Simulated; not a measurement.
## Ru on the Mo site (Ru_Mo) in bcc Mo

All values below come from PBE, PAW (plane waves to 420 eV). Cell and caveats: 54-site cell; 4×4×4 shifted k-points; start: the Mo site; finite-size errors of tenths of an eV; the relaxation kept the symmetry of the starting site.

Neighbours after relaxation, in Å: of the Ru atom: Mo 2.75, Mo 2.75, Mo 2.75, Mo 2.75, Mo 2.75, Mo 2.75, Mo 2.75, Mo 2.75 (the shell may go on).

Formation energies E_f are those of the neutral cell. Chemical conditions: host crystal and elements as references (Δμ(Mo) = 0.00 eV, Δμ(Ru) = 0.00 eV; Ru taken from its element, since no compound that bounds it was computed at this level; only phases computed here count, gases as isolated molecules at 0 K). Reference phases: Mo: bcc Mo, Ru: hcp Ru.

| charge | moment (μB) | point group | largest move off a lattice site (Å) | E_f, host crystal and elements as references (eV) |
|---|---|---|---|---|
| 0 | not spin-polarised | Oh | 0.02 | 0.47 |

Point groups are those of the whole cell at tolerances of 0.03 and 0.1 Å ("near" where only the looser one holds); none is given for unsettled states.

All states together cost around 9 core-minutes (rough).
